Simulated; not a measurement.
Consider GaN in the zinc blende structure (space group F-43m, No. 216; a = 4.549 Å). Axes: x, y, z lie along the cube axes.

Calculations: PBE, spin-orbit coupling left out.

Strains are applied to the cell and any free atomic positions relax; under biaxial strain the out-of-plane vector relaxes too.

One change was made to it. Results:

```tsv
quantity	base	after
valence-band top at Γ (three highest levels, from the VBM)	0.00, 0.00, 0.00 eV	0.00, 0.00, -0.26 eV
electron mass	0.14 mₑ (at Γ)	0.16 mₑ out of plane, 0.15 mₑ in plane (at Γ)
band gap	1.54 eV	1.61 eV
```

Task: Which of these changes matches the shifts?
(A) biaxial strain +2.50 %, plane normal [001], relaxed out of plane
(B) biaxial strain +1.00 %, plane normal [001], relaxed out of plane
(C) biaxial strain +0.50 %, plane normal [001], relaxed out of plane
(D) biaxial strain −2.50 %, plane normal [001], relaxed out of plane
(E) biaxial strain −0.50 %, plane normal [001], relaxed out of plane

Result: D, biaxial strain −2.50 %, plane normal [001], relaxed out of plane. For comparison, the band gap in the other runs: biaxial strain +0.50 %, plane normal [001], relaxed out of plane gives 1.48 eV; biaxial strain +1.00 %, plane normal [001], relaxed out of plane gives 1.42 eV; biaxial strain −0.50 %, plane normal [001], relaxed out of plane gives 1.56 eV; biaxial strain +2.50 %, plane normal [001], relaxed out of plane gives 1.25 eV.

Masses are band curvatures over ±0.01 Å⁻¹ around the edge. No phonon test of stability was made. This is not the structure that GaN has at room temperature and ambient pressure.
